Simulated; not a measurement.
Consider this model of amorphous Si16O36 on diamond (111). Atoms 1 to 120 are the crystal's; the lateral cell is the crystal's, and c was relaxed. No test for moments was run.

```
C30O9Si4
1.0
    7.57640     0.00000     0.00000
    0.00000     8.74847     0.00000
    0.00000     0.00000    22.51331
C Si O
120 16 36
Cartesian
  1.17865   0.70550   0.43770
  7.45365   2.86931   0.26876
  1.20338   5.05670   0.42353
  7.48267   7.25612   0.42718
  3.72583   0.68773   0.46632
  2.49308   2.86469   0.20041
  3.75561   5.07775   0.25287
  2.38756   7.28069   0.21315
  6.20713   0.73843   0.29338
  5.06370   2.87361   0.38623
  6.25432   5.03934   0.29492
  4.95747   7.20952   0.22151
  7.50992   8.70793   0.67836
  1.18390   2.15730   0.69378
  7.52587   4.32098   0.76423
  1.16028   6.51692   0.73893
  2.44107   8.74116   0.72940
  3.75788   2.14526   0.76385
  2.47730   4.33861   0.70640
  3.69596   6.52541   0.76568
  4.97105   8.69498   0.75409
  6.26643   2.15257   0.94159
  5.00232   4.32840   0.85196
  6.24351   6.52147   0.76260
  7.52558   8.71554   2.36903
  1.21113   2.17200   2.34038
  7.51855   4.33896   2.36278
  1.19834   6.52343   2.36516
  2.47184   8.72681   2.36763
  3.74049   2.15890   2.36421
  2.48134   4.33815   2.34037
  3.71173   6.53694   2.33090
  4.99682   8.69714   2.35528
  6.27164   2.14754   2.42052
  4.99744   4.35038   2.37879
  6.24132   6.51715   2.35474
  7.54093   1.42989   2.87977
  1.21550   3.62120   2.85265
  7.51548   5.79816   2.86133
  1.20737   7.98987   2.85428
  2.47244   1.43886   2.85402
  3.73807   3.61880   2.87004
  2.46817   5.79807   2.85307
  3.73198   7.98719   2.86165
  4.99860   1.41783   2.88123
  6.26444   3.61787   2.89705
  4.98221   5.80695   2.86987
  6.25937   7.97756   2.85604
  7.54486   1.43188   4.42746
  1.22249   3.62512   4.41729
  7.52768   5.80868   4.41806
  1.21787   7.99696   4.42185
  2.48089   1.43860   4.41747
  3.74155   3.62446   4.42527
  2.47712   5.80945   4.41857
  3.73713   7.99563   4.41806
  5.00079   1.42835   4.42256
  6.27081   3.62706   4.43068
  4.99597   5.81494   4.42008
  6.26795   7.99329   4.41773
  1.22715   0.70887   4.93748
  7.54162   2.89803   4.93416
  1.22028   5.08391   4.93133
  7.53254   7.26766   4.92723
  3.74065   0.70581   4.93139
  2.48280   2.89715   4.93418
  3.74071   5.08468   4.93703
  2.47999   7.27020   4.93799
  6.27290   0.70641   4.92735
  5.00631   2.89576   4.93101
  6.26407   5.08681   4.93027
  5.00122   7.26850   4.93316
  1.23636   0.71565   6.49707
  7.54666   2.90585   6.48459
  1.22644   5.09101   6.48994
  7.54102   7.27587   6.48217
  3.75072   0.71303   6.47873
  2.49522   2.90200   6.50024
  3.75066   5.09269   6.50464
  2.48742   7.28100   6.49981
  6.27916   0.71668   6.47312
  5.01229   2.90240   6.47936
  6.27245   5.09339   6.48198
  5.00801   7.27730   6.48781
  7.54423   8.73798   6.96671
  1.23319   2.17467   6.99050
  7.53635   4.36969   6.98508
  1.22855   6.55177   7.01016
  2.50367   8.74333   7.02557
  3.76287   2.16318   6.99162
  2.49489   4.36048   6.99394
  3.74365   6.55622   7.01859
  5.01174   8.73849   6.98003
  6.28019   2.18396   6.97607
  5.01679   4.36129   6.98004
  6.27511   6.55140   6.97297
  7.55571   0.00330   8.58593
  1.24531   2.19322   8.67666
  7.57510   4.35770   8.54438
  1.24416   6.55751   8.56376
  2.52796   0.00492   8.59781
  3.79457   2.19406   8.56352
  2.51305   4.34550   8.65096
  3.78223   6.54418   8.61225
  5.06264   8.73028   8.53485
  6.32699   2.17630   8.52995
  5.03021   4.37480   8.64194
  6.28061   6.55774   8.60807
  7.57564   1.44500   8.88384
  1.25030   3.64124   8.93469
  7.55845   5.81432   9.04489
  1.25557   8.03715   9.08050
  2.54660   1.47660   9.14309
  3.78565   3.63733   8.91921
  2.48955   5.83328   9.14434
  3.80954   8.01439   9.11671
  5.08956   1.44617   9.04713
  6.32630   3.62325   9.08549
  5.04443   5.81741   8.94082
  6.31454   8.00692   8.88510
  1.22228   6.82295  11.40438
  3.57254   0.49952  18.99936
  6.86500   4.64078  11.55766
  4.45764   5.33829  20.95212
  2.14373   4.97972  19.06026
  1.80138   3.84815  16.07170
  4.98750   0.40739  14.21463
  6.36378   6.65925  13.25298
  7.45014   1.51682  15.97813
  2.89131   2.80765  20.82752
  1.10386   5.44267  13.72464
  6.08949   2.76020  21.21532
  3.97041   0.79736  11.23148
  1.41532   7.56559  19.88790
  2.78548   1.22703  16.13086
  6.64544   0.91731  19.04783
  2.63893   7.93962  18.87464
  2.03182   4.95341  14.91770
  6.90916   1.09436  17.43571
  2.09678   4.55488  17.49882
  3.14920   1.38409  17.70516
  1.99681   6.48129  12.83217
  4.38430   3.47436  20.49023
  4.27652   0.98443  12.81092
  7.37354   7.41620  12.24420
  1.28068   0.67826  15.75763
  1.80582   3.66551  19.98295
  2.41929   5.86857  10.53328
  4.89819   7.00451  21.33457
  0.52017   4.31382  12.58871
  0.20654   8.63862  19.68945
  5.15583   0.21958  19.05175
  7.31746   6.03121  14.43094
  6.14667   4.83487  21.35613
  3.61142   5.57933  19.54653
  6.65708   2.45823  19.65432
  5.69163   5.38479  12.39883
  6.40863   3.52701  10.49993
  5.24697   7.59609  13.88757
  2.22423   7.35559  21.33253
  2.93003   2.76343  15.62945
  3.00743   1.26485  20.35115
  3.91447   8.02250  10.55356
  1.20331   8.16147  10.46631
  3.87262   0.32012  15.37313
  0.31945   3.11492  15.97968
  7.55027   5.80059  10.48989
  6.32742   1.19781  14.78329
  0.96765   6.07540  19.38115
  2.64363   1.57903  10.58111
  6.06918   1.00365  21.45385
  5.24307   1.43490  10.44172
```

Computed with PBE, scalar-relativistic without spin-orbit coupling (plane waves to 420 eV, PAW).

The film was packed at random, melted and quenched on the CHGNet potential while the crystal's atoms were held, annealed with the faces free, and all was then relaxed with DFT. O atoms were pushed apart under 1.9 Å during the dynamics, to hinder bonds among them. The hot cell started wider than the set density and was brought back towards it in steps. It is the lowest in DFT energy of 7 quenches. It is a model cell: composition and starting density were chosen by hand. No dispersion term was used.

Neighbours within C-C 1.78 Å, C-Si 2.19 Å, C-O 1.70 Å, Si-Si 2.60 Å, Si-O 2.22 Å, O-O 1.58 Å count as bonded. Two cations that share two anions don't count as bonded, nor two that share one unless they lie closer than C-C 1.63 Å, C-Si 2.00 Å, Si-Si 2.38 Å.

**Question.** Which bonds join crystal and film, and how many per nm² of interface (two interfaces a cell)?

**Answer.** C-O: 11 (8.3 per nm²), C-Si: 4 (3.0 per nm²).

**Question.** Give the coordination and bond lengths of the film's atoms.

**Answer.** 
```json
{
 "Mean coordination of Si": "4.25 (13 with 4, 2 with 5, 1 with 6)",
 "Mean coordination of O": "2.08 (33 with 2, 3 with 3)",
 "Mean Si-O bond": "1.671 Å (spread 0.089 Å, 64 counted)",
 "Bond angle at Si": "mean 108.1°, spread 16.5°",
 "Bond angle at O": "mean 126.2°, spread 17.3°"
}
```

**Question.** How many Si atoms have 0, 1, 2, 3 and 4 or more oxygen neighbours?

**Answer.** 3: 1, 4: 14, 5: 1.
